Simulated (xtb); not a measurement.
xtb 6.7.1, GFN1-xTB: Ta(NH)(NH2)2(NMe2) (C[N](C)[Ta](=[NH])([NH2])[NH2]), 18 atoms. The geometry is a generated start, not checked to be a minimum at this level.

| Quantity | Value |
|---|---|
| run flags | --grad |
| method | GFN1-xTB |
| --acc | 1 (default) |
| --etemp (K) | 300 (default) |
| basis functions | 56 |
| valence electrons | 44 |

```xyz
18

Ta    -0.2627    -1.0609     0.0337
N      0.7762    -2.1226    -0.9741
H      1.2086    -2.8030    -1.5845
N     -0.0100    -1.6619     1.9311
H     -0.6061    -1.3620     2.6966
H      0.6016    -2.3829     2.2913
N     -2.2329    -1.0912    -0.4212
H     -2.7339    -0.2742    -0.7603
H     -2.7808    -1.9039    -0.6875
N      0.3326     0.8224    -0.3164
C     -0.0857     1.8513     0.6087
C      1.3893     1.3044    -1.1761
H      0.7258     2.1249     1.3005
H     -0.3843     2.7627     0.0746
H     -0.9406     1.5086     1.1954
H      1.0529     2.1651    -1.7698
H      2.2659     1.6211    -0.5914
H      1.6841     0.5021    -1.8508
```

Charge 0 and multiplicity 1 are set for this test and not shown to be the ground state.

One run each on 1 thread. Values of broydamp tried: 0.02, 0.05, 0.1, 0.2, 0.4 (default), 0.6, 0.8, 1.

Which value of broydamp needs the fewest SCC iterations, and what happens away from it?

Fewest SCC iterations, within one of each other: 0.2 with 14, 0.4 (default) with 13, 0.6 with 13, 0.8 with 13. The count rises to 23 at 0.02. All converge to one solution.

| broydamp | SCC iterations | end |
|---|---|---|
| 0.02 | 23 | same solution |
| 0.05 | 20 | same solution |
| 0.1 | 17 | same solution |
| 0.2 | 14 | same solution |
| 0.4 (default) | 13 | same solution |
| 0.6 | 13 | same solution |
| 0.8 | 13 | same solution |
| 1 | 15 | same solution |
